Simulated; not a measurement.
Starting structure for Cu on the 1x1 (111) surface of fcc Au (the real clean face reconstructs), one in a 1x1 cell, started at the site 'bridge Au-Au (span 2.9 Å)'.

```
CELL_PARAMETERS angstrom
      2.93959     0.00000     0.00000
     -1.46980     2.54576     0.00000
      0.00000     0.00000    26.50000
ATOMIC_POSITIONS crystal
  Au 0.33333 0.66667 0.36414
  Au 0.66667 0.33333 0.45529
  Au 0.00000 0.00000 0.54471
  Au 0.33333 0.66667 0.63586
  Cu 0.33333 0.16667 0.72341
```

Computed with PBE (plane waves to 420 eV, PAW).

Set-up: 5 atoms, 7.2 Å thick at the start under the adsorbate (thin: gaps and levels are the slab's own); mesh 12x12x1; 0.1 eV smearing; dipole correction on; 2 atoms held, the rest relaxed; held to the start's symmetry, so lower structures may exist; no spin, no spin-orbit, no U, no dispersion correction. Held atoms (counted from 1): 1, 2.

**Question.** Which atoms move most when this structure relaxes, how far, and what energy is gained?

**Answer.** the energy falls by 0.16 eV. At the end it is bonded to 3 Au. In PBE it is, or lies within 0.03 eV of, the lowest of the starts that converged. Moves over a fifth of the largest (Å, atoms counted from 1):

```
atom    Δx    Δy     Δz
----  ----  ----  -----
Cu5   0.73  0.42  -0.29
```

Path of the relaxation:

| step | E − E_final (eV) | largest force component (eV/Å) |
|---|---|---|
| 1 | 0.163 | 0.518 |
| 2 | 0.110 | 0.137 |
| 4 | 0.083 | 0.214 |
| 5 | 0.034 | 0.207 |
| 6 | 0.007 | 0.143 |
| 7 | 0.002 | 0.010 |
| 9 | 0.000 | 0.026 |
| 10 | 0.000 | 0.010 |
